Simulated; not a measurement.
Start of a relaxation of (Hf,Si)O2 alloy cell Hf13O32Si3 (monoclinic (baddeleyite) start), prepared with a machine-learned potential:

```yaml
crystal:
  lattice:
    - [9.94520, -0.05785, -1.57721]
    - [-0.03750, 10.12488, 0.12791]
    - [0.08477, 0.06564, 5.42630]
  atoms:
    - { symbol: Hf, position: [0.14684, 0.24041, 0.68703] }
    - { symbol: Hf, position: [0.14388, 0.72499, 0.72168] }
    - { symbol: Hf, position: [0.60866, 0.24551, 0.69516] }
    - { symbol: Hf, position: [0.63109, 0.71994, 0.71170] }
    - { symbol: Si, position: [0.36922, 0.27043, 0.24125] }
    - { symbol: Hf, position: [0.36832, 0.77494, 0.29355] }
    - { symbol: Hf, position: [0.85241, 0.25703, 0.31068] }
    - { symbol: Hf, position: [0.87260, 0.76328, 0.30339] }
    - { symbol: Si, position: [0.37379, 0.48793, 0.78805] }
    - { symbol: Hf, position: [0.37389, 0.98529, 0.79554] }
    - { symbol: Hf, position: [0.86436, 0.47205, 0.80193] }
    - { symbol: Hf, position: [0.87460, 0.99077, 0.79123] }
    - { symbol: Hf, position: [0.14057, 0.02428, 0.21920] }
    - { symbol: Hf, position: [0.13960, 0.51137, 0.20562] }
    - { symbol: Si, position: [0.64915, 0.97689, 0.12777] }
    - { symbol: Hf, position: [0.62419, 0.51079, 0.21286] }
    - { symbol: O, position: [0.04279, 0.10501, 0.88062] }
    - { symbol: O, position: [0.02342, 0.59904, 0.88684] }
    - { symbol: O, position: [0.55186, 0.08706, 0.89536] }
    - { symbol: O, position: [0.50790, 0.59349, 0.88119] }
    - { symbol: O, position: [0.44595, 0.39975, 0.11670] }
    - { symbol: O, position: [0.49211, 0.90846, 0.14073] }
    - { symbol: O, position: [0.96802, 0.39447, 0.13247] }
    - { symbol: O, position: [0.97454, 0.90148, 0.13039] }
    - { symbol: O, position: [0.45887, 0.38117, 0.64912] }
    - { symbol: O, position: [0.47006, 0.84569, 0.63766] }
    - { symbol: O, position: [0.97184, 0.35084, 0.62245] }
    - { symbol: O, position: [0.97029, 0.84432, 0.63681] }
    - { symbol: O, position: [0.02459, 0.14765, 0.38088] }
    - { symbol: O, position: [0.03841, 0.64380, 0.38844] }
    - { symbol: O, position: [0.49550, 0.18336, 0.38181] }
    - { symbol: O, position: [0.53002, 0.65036, 0.37652] }
    - { symbol: O, position: [0.22852, 0.41223, 0.85180] }
    - { symbol: O, position: [0.23585, 0.88671, 0.97529] }
    - { symbol: O, position: [0.71780, 0.36306, 0.98409] }
    - { symbol: O, position: [0.71763, 0.87581, 0.92662] }
    - { symbol: O, position: [0.28930, 0.16010, 0.03514] }
    - { symbol: O, position: [0.26815, 0.64168, 0.05628] }
    - { symbol: O, position: [0.77516, 0.09276, 0.11751] }
    - { symbol: O, position: [0.76083, 0.62579, 0.04322] }
    - { symbol: O, position: [0.26545, 0.10297, 0.54554] }
    - { symbol: O, position: [0.28672, 0.59860, 0.56598] }
    - { symbol: O, position: [0.77726, 0.14677, 0.60854] }
    - { symbol: O, position: [0.77869, 0.62784, 0.55069] }
    - { symbol: O, position: [0.23657, 0.33705, 0.35079] }
    - { symbol: O, position: [0.22140, 0.86165, 0.46183] }
    - { symbol: O, position: [0.71763, 0.38279, 0.47820] }
    - { symbol: O, position: [0.72369, 0.89235, 0.40385] }
```

Method: PBE (plane waves to 420 eV, PAW). No spin–orbit coupling. Its k-point mesh 2×2×4, Fermi–Dirac width 0.01 eV.

Held fixed: nothing of the cell; free forces relaxed under 0.03 eV/Å.

Question: What does it relax into, and how much energy is released?

Answer: The energy falls by 0.137 eV, and the end has space group P1.

```yaml
crystal:
  lattice:
    - [9.96076, -0.06001, -1.52618]
    - [-0.02905, 10.14028, 0.19074]
    - [0.11619, 0.09935, 5.44690]
  atoms:
    - { symbol: Hf, position: [0.14796, 0.24244, 0.69610] }
    - { symbol: Hf, position: [0.14447, 0.72295, 0.72376] }
    - { symbol: Hf, position: [0.60756, 0.24699, 0.69604] }
    - { symbol: Hf, position: [0.63304, 0.72288, 0.70567] }
    - { symbol: Si, position: [0.36753, 0.27261, 0.24393] }
    - { symbol: Hf, position: [0.36629, 0.77079, 0.29415] }
    - { symbol: Hf, position: [0.85120, 0.25476, 0.30488] }
    - { symbol: Hf, position: [0.87340, 0.76427, 0.29472] }
    - { symbol: Si, position: [0.37445, 0.48897, 0.80063] }
    - { symbol: Hf, position: [0.37479, 0.98193, 0.79320] }
    - { symbol: Hf, position: [0.86525, 0.47061, 0.79198] }
    - { symbol: Hf, position: [0.88051, 0.99325, 0.78610] }
    - { symbol: Hf, position: [0.14096, 0.02703, 0.22936] }
    - { symbol: Hf, position: [0.13588, 0.50825, 0.20554] }
    - { symbol: Si, position: [0.64946, 0.97527, 0.12403] }
    - { symbol: Hf, position: [0.62694, 0.51489, 0.21136] }
    - { symbol: O, position: [0.04021, 0.11197, 0.89681] }
    - { symbol: O, position: [0.01933, 0.60089, 0.89055] }
    - { symbol: O, position: [0.54985, 0.08562, 0.89592] }
    - { symbol: O, position: [0.51005, 0.59624, 0.88007] }
    - { symbol: O, position: [0.44429, 0.40345, 0.11952] }
    - { symbol: O, position: [0.49347, 0.90303, 0.13798] }
    - { symbol: O, position: [0.97101, 0.38584, 0.11514] }
    - { symbol: O, position: [0.97919, 0.90050, 0.12411] }
    - { symbol: O, position: [0.45676, 0.38156, 0.65796] }
    - { symbol: O, position: [0.47166, 0.84629, 0.63083] }
    - { symbol: O, position: [0.97608, 0.35657, 0.60468] }
    - { symbol: O, position: [0.97081, 0.84575, 0.62887] }
    - { symbol: O, position: [0.01897, 0.13901, 0.39983] }
    - { symbol: O, position: [0.03800, 0.64161, 0.39150] }
    - { symbol: O, position: [0.49332, 0.18624, 0.38528] }
    - { symbol: O, position: [0.52909, 0.64948, 0.37838] }
    - { symbol: O, position: [0.22649, 0.41269, 0.85649] }
    - { symbol: O, position: [0.23798, 0.88448, 0.97885] }
    - { symbol: O, position: [0.71781, 0.36432, 0.97943] }
    - { symbol: O, position: [0.72085, 0.87850, 0.92207] }
    - { symbol: O, position: [0.28788, 0.16098, 0.04485] }
    - { symbol: O, position: [0.26781, 0.63736, 0.05432] }
    - { symbol: O, position: [0.77286, 0.09286, 0.11970] }
    - { symbol: O, position: [0.76207, 0.62850, 0.03551] }
    - { symbol: O, position: [0.26358, 0.10446, 0.55344] }
    - { symbol: O, position: [0.28870, 0.60135, 0.57221] }
    - { symbol: O, position: [0.77652, 0.14691, 0.61015] }
    - { symbol: O, position: [0.77715, 0.62524, 0.54067] }
    - { symbol: O, position: [0.23540, 0.33758, 0.35817] }
    - { symbol: O, position: [0.22294, 0.86285, 0.46628] }
    - { symbol: O, position: [0.71802, 0.38118, 0.47272] }
    - { symbol: O, position: [0.72217, 0.88880, 0.39624] }
```
